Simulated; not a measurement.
The (110) surface of orthorhombic SrSnO3 in its 1x1 cell (cut with top plane O + Sr, bottom plane O + Sr), relaxed from an ideal cut (the real face may reconstruct), outermost plane spacing 0.20 Å in the ideal cut (one of several cuts of this face), with 2 Sr, 6 O a cell over the bulk's ratio (in the relaxation 2 O–Sr bonds formed)

All values below come from PBE (plane waves to 420 eV, PAW).

Slab: 58 atoms, O36Sn10Sr12, 12.6 Å thick at the start; k 5x3x1, smearing 0.025 eV, dipole-corrected; all atoms relaxed; symmetry of the start imposed; no spin (no spin-polarised run to compare, though such a face may carry moments), no spin-orbit, no U. The slab shows no gap over 0.04 eV on its mesh.

```yaml
work_function_of_the_top_face: 5.39 eV
ionisation potential (bulk valence edge below the top vacuum level): 5.25 eV
energy_released_by_relaxation: 1.03 eV
cost: very roughly 40 core-minutes
```
